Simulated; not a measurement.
The program is run on a (100) slab of BAs (cut from a parent of space group no. 216; 12 atoms in the cell), and the run fails. The aim is a self-consistent single point with DFT, revPBE, plane waves, PAW files made with PBE.

Input:

Input:
```yaml
# AsB
crystal:
  lattice:
    - [3.481672, 0.000000, 0.000000]
    - [-3.481672, 3.481672, 0.000000]
    - [0.000000, 0.000000, 23.253000]
  atoms:
    - { symbol: As, position_ang: [0.000000, 0.000000, 0.370467] }
    - { symbol: As, position_ang: [0.999999, 0.499999, 0.266828] }
    - { symbol: As, position_ang: [0.000000, 0.000000, 0.577721] }
    - { symbol: As, position_ang: [0.999999, 0.499999, 0.474105] }
    - { symbol: As, position_ang: [0.000000, 0.000000, 0.784975] }
    - { symbol: As, position_ang: [0.999999, 0.499999, 0.681336] }
    - { symbol: B, position_ang: [0.499999, 0.000000, 0.215020] }
    - { symbol: B, position_ang: [0.499999, 0.499999, 0.318659] }
    - { symbol: B, position_ang: [0.499999, 0.000000, 0.422274] }
    - { symbol: B, position_ang: [0.499999, 0.499999, 0.525913] }
    - { symbol: B, position_ang: [0.499999, 0.000000, 0.629528] }
    - { symbol: B, position_ang: [0.499999, 0.499999, 0.733167] }
kpoints:
  mp_grid: { grid: [7, 7, 1] }
hamiltonian:
  xc: revpbe
  pseudopotentials: { paw: { folder: ./paw }, kind: paw }
scf:
  occupations: { method: cold, width: 0.272 eV }
output:
  forces: true
  eigenvalues: true
  stress: true
```

Output, abridged:

```
WARN basis.ecutwfc = 420 eV, the default
WARN dft: RAYON_NUM_THREADS=1 ignored (pool sized by the plan → 1); use --threads N
Pseudopotentials: kind: paw
Pseudopotential: As, paw, valence charge 15
Pseudopotential: B, paw, valence charge 3
Error: SCF: the overlap matrix is not positive definite, so this SCF or pass stopped before solving anything: energies and bands computed with it would not be physical. With PAW pseudopotential files every eigenvalue of that matrix must be above 0; at 25 of 25 k-points the lowest is not, and the worst, at k-point 19 (counted from zero), is -4.0e-1 (as computed, with no allowance for rounding). The cause is the files, the structure or the cutoff, not the eigensolver. Where the projector spheres of two atoms overlap (a projector without an augmentation charge has none), move the closest atoms apart or use files with smaller projector spheres; norm-conserving files [...]
```

Task: From the messages shown, name the fault and mend the input.

Result: The fault is this: fractional positions typed under position_ang; here the program stops on it instead of giving results. To fix it, make label and numbers agree, by changing either. The program stopped before any SCF iteration.

An input that runs soundly differs in these lines (not the only fix; some lines may just follow from the change or write a value another way):
```diff
-    - { symbol: As, position_ang: [0.000000, 0.000000, 0.370467] }
-    - { symbol: As, position_ang: [0.999999, 0.499999, 0.266828] }
-    - { symbol: As, position_ang: [0.000000, 0.000000, 0.577721] }
-    - { symbol: As, position_ang: [0.999999, 0.499999, 0.474105] }
-    - { symbol: As, position_ang: [0.000000, 0.000000, 0.784975] }
-    - { symbol: As, position_ang: [0.999999, 0.499999, 0.681336] }
-    - { symbol: B, position_ang: [0.499999, 0.000000, 0.215020] }
-    - { symbol: B, position_ang: [0.499999, 0.499999, 0.318659] }
-    - { symbol: B, position_ang: [0.499999, 0.000000, 0.422274] }
-    - { symbol: B, position_ang: [0.499999, 0.499999, 0.525913] }
-    - { symbol: B, position_ang: [0.499999, 0.000000, 0.629528] }
-    - { symbol: B, position_ang: [0.499999, 0.499999, 0.733167] }
+    - { symbol: As, position: [0.000000, 0.000000, 0.370468] }
+    - { symbol: As, position: [1.000000, 0.500000, 0.266839] }
+    - { symbol: As, position: [0.000000, 0.000000, 0.577719] }
+    - { symbol: As, position: [1.000000, 0.500000, 0.474094] }
+    - { symbol: As, position: [0.000000, 0.000000, 0.784974] }
+    - { symbol: As, position: [1.000000, 0.500000, 0.681344] }
+    - { symbol: B, position: [0.500000, 0.000000, 0.215026] }
+    - { symbol: B, position: [0.500000, 0.500000, 0.318656] }
+    - { symbol: B, position: [0.500000, 0.000000, 0.422281] }
+    - { symbol: B, position: [0.500000, 0.500000, 0.525906] }
+    - { symbol: B, position: [0.500000, 0.000000, 0.629532] }
+    - { symbol: B, position: [0.500000, 0.500000, 0.733161] }
```

With that input, the run converged in 13 iterations: free energy E − TS (on the zero of these files) -30098.0388 eV; Fermi level (on the code's own zero) 3.87 eV; pressure averaged over the cell with its vacuum -3.24 GPa; largest force (vector length) 1.221 eV/Å (DFT, revPBE, plane waves, PAW files made with PBE).

On the sound input: the starting cell comes from a database of computed structures (which also holds hypothetical and non-ambient phases and stackings), without a prior relaxation at this level. The slab is cut from that crystal, and its faces are unrelaxed. Its lattice was rescaled in the plane by a random factor within 2.5 % of one. Spin polarisation is off, though cut faces can carry moments; the slab shows no gap. The two faces of this cut differ, and no dipole correction was used. Forces in this geometry exceed 1 eV/Å.
